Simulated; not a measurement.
System: BaTiO₃ (Amm2, No. 38, 5 atoms in the cell; start COD 9014492). Method: PBEsol (PAW).

Numerical settings: plane-wave cutoff 520 eV, 8×8×8 k mesh, Fermi–Dirac smearing 0.01 eV, no spin polarisation, scalar-relativistic PAW data made under PBE.

Cell (relaxed at this level):

Space group Amm2 (No. 38); a = 3.9502 Å, b = 5.6567 Å, c = 5.6772 Å, α = β = γ = 90.00°

```
atom  site  symmetry       x       y       z
----  ----  --------  ------  ------  ------
Ba      2a       mm2  0.0000  0.0000  0.0082
Ti      2b       mm2  0.5000  0.5000  0.0210
O       2a       mm2  0.0000  0.0000  0.4927
O       4e       m..  0.5000  0.2544  0.2405
```
(The calculation used a cell of 5 atoms; values per cell refer to that cell.)

Q: What does this level give for the band gap and smallest direct gap on the k points sampled?

A: 
- band gap: 2.15 eV
- smallest direct gap on the k points sampled: 2.45 eV

Spin–orbit coupling is not included.

The computed numbers hold no vibrational or temperature effects.

The program is a first-principles code.
